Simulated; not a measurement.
A (0001) superlattice of 6 layers of CdS and 6 of CdSe (both in the wurtzite type), in-plane lattice that of CdS strained by +3 %; the cell holds Cd12S6Se6. The layers are 20.0 Å (CdS) and 21.7 Å (CdSe) thick, and the averaged potential energy of an electron has a slope of +1.1 MV/cm × e in CdS.

These are PBE (plane waves to 420 eV, PAW) values and carry that method's errors. Scalar-relativistic, without spin–orbit coupling. Its k-point mesh 6×6×1, Fermi–Dirac width 0.01 eV.

Problem. What slope does periodicity ask of CdSe, and what drop builds up across CdS?

Solution. The potential must return over a period, so the slope in CdSe is −(+1.1) × 20.0 / 21.7 = -1.0 MV/cm × e if the steps at the two interfaces cancel; the supercell shows -1.0. The drop across CdS is 0.22 eV.
